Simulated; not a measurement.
For rock-salt LuN, PBE (plane waves, PAW) gives:

lattice constant a: 4.762 Å
cohesive energy: 6.48 eV/atom

### Question
What does HSE06 (plane waves, PAW) give for the same quantities?

### Answer

- lattice constant a: 4.757 Å (falls by 0.1 %)
- cohesive energy: 6.34 eV/atom (drops by 0.14 eV/atom)

Changes are worked out from the printed values.

Unless a cell is named, each level is at its own relaxed cell (PBE 13.50, HSE06 13.45 Å³/atom).

Levels without +SOC leave out spin–orbit coupling, which shifts energies and cells of such heavy elements.

The program's density-functional and Hartree–Fock values are scalar-relativistic unless marked +SOC, with PAW data made under PBE.

The program is a code for electronic structure.
